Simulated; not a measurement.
Single solute atoms on Al sites of fcc Al, each beside a vacancy: the barrier for the solute to jump into the vacancy, counted from the relaxed pair on adjacent sites of that sublattice. PBE (plane waves to 420 eV, PAW), climbing-image NEB, 32 sites, 5×5×5 shifted, energies as single points at geometries from a coarser mesh; static nuclei, fixed cell, no finite-size correction. This jump alone does not carry the solute far: the vacancy must also move round it. All rows are spin-restricted. At the saddle Rh and Pd sit well off the straight line between the two sites, the other solutes close to its midpoint. Not every saddle was tested to be first-order (Nb and Ag were not), so a lower path off the line isn't ruled out for those.

```
Solute (4d row)  Group  Jump length (Å)  Barrier (eV)
---------------  -----  ---------------  ------------
Zr                   4             2.73          1.00
Nb                   5             3.00          1.53
Mo                   6             3.14          1.86
Ru                   8             3.25          1.79
Rh                   9             3.21             ?
Pd                  10             3.07          0.82
Ag                  11             2.67          0.43
```

Estimate the barrier of Rh by straight interpolation in the group number between its neighbours in the table, and compare with the computed value.

1.79 + (0.82 − 1.79) × (9 − 8)/(10 − 8) ≈ 1.30 eV. The computed barrier is 1.20 eV, -0.10 eV from this estimate. So small a difference shouldn't be read as chemistry: the k-mesh alone matters as much (Nb has 1.63 eV on a 3×3×3 mesh and 1.53 eV here), and the two neighbours cross by differently shaped saddles, Ru at the midpoint and Pd off the line. Among these 7 solutes the barrier is highest for Mo (1.86 eV) and lowest for Ag (0.43 eV).
